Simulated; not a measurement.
LiCl (rock salt), cut as (110) film, 4 layers, bare; geometry relaxed with PBE. The relaxation kept the symmetry of its start, so a lower minimum of less symmetry isn't excluded. The in-plane lattice is held at the bulk value. The smallest surface cell admits no reconstruction. With PBE the gap on the k-mesh of the run is 5.21 eV. k-points: Γ-centred 5×7×1 mesh; occupations: Fermi-Dirac, 0.020 eV; spin polarisation not allowed. Spin-orbit coupling is left out.

Question: What gap does HSE06 give on the same geometry and mesh?

Answer: 6.44 eV, wider by 1.24 eV.
